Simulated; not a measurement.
## Cs2AgBiBr6: response to strain

The parent structure is Cs₂AgBiBr₆ (space group Fm-3m, No. 225; a = 11.4791 Å). Axes: x, y, z lie along the cube axes.

Strains are applied to the cell and any free atomic positions relax; under biaxial strain the out-of-plane vector relaxes too.

The values are results of DFT with PBE, PAW potentials and a 420 eV plane-wave cutoff, without spin-orbit coupling, not measurements.

Candidates:
(a) biaxial strain −2.25 %, plane normal [001], relaxed out of plane
(b) biaxial strain −1.50 %, plane normal [001], relaxed out of plane
(c) biaxial strain −3.00 %, plane normal [001], relaxed out of plane
(d) biaxial strain −0.75 %, plane normal [001], relaxed out of plane

Task: Order them by out-of-plane strain, highest first.

Result: (c) biaxial strain −3.00 %, plane normal [001], relaxed out of plane (+3.17 %), (a) biaxial strain −2.25 %, plane normal [001], relaxed out of plane (+2.34 %), (b) biaxial strain −1.50 %, plane normal [001], relaxed out of plane (+1.48 %), (d) biaxial strain −0.75 %, plane normal [001], relaxed out of plane (+0.71 %)

Stability against distortions was not tested.
